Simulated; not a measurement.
Input:

```
CELL_PARAMETERS angstrom
      3.83842    -3.83842    -4.78436
     -3.83842     3.83842    -4.78436
      3.83842     3.83842     4.78436
ATOMIC_POSITIONS crystal
  Pb 0.50250 0.50250 0.50000
  Ti 0.00784 0.00784 0.50000
  Ti 0.00890 0.50890 0.00000
  Ti 0.50890 0.00890 0.00000
  Pb 0.47800 0.47800 0.98904
  Pb 0.98896 0.98896 0.01096
  Pb 0.98896 0.47800 0.50000
  Pb 0.47800 0.98896 0.50000
  O  0.28826 0.28826 0.50000
  O  0.82605 0.82605 0.50000
  O  0.82710 0.32710 0.00000
  O  0.32710 0.82710 0.00000
  O  0.57816 0.31695 0.23879
  O  0.06120 0.81069 0.24949
  O  0.06120 0.31172 0.75051
  O  0.57816 0.83936 0.76121
  O  0.31695 0.57816 0.23879
  O  0.81069 0.06120 0.24949
  O  0.83936 0.57816 0.76121
  O  0.31172 0.06120 0.75051
```

Spin-polarised, with starting moments of sign Pb+ Ti0 Ti0 Ti0 Pb0 Pb0 Pb0 Pb0 O+ O0 O0 O0 O+ O0 O0 O+ O+ O0 O+ O0.

Method: Kohn–Sham DFT with the PBE functional, run with PAW and 420 eV plane waves, no spin-orbit coupling, earlier PAW set. Settings: 5×5×5 k-points, 0.01 eV Fermi–Dirac smearing.

Question: Estimate the gap of the supercell.

Answer: 1.19 eV.

Question: What is the computed pressure?

Answer: 4.6 GPa.

Other magnetic orders, which the real material may have, were not ruled out. The cell is small, so the values are those of an ordered compound at a high defect concentration; dilute-limit values will differ. The defect started on the symmetric site and kept its symmetry, so it may sit on a saddle. With Pb present, leaving out spin-orbit coupling can change the band edges. Seeded moments were not kept for Pb on a Ti site (antisite). The cell was made from PbTiO3 (space group P4mm, No. 99) by this change: Pb on a Ti site (antisite). The defect cell is spin-polarised and ends with 0.0 μB.
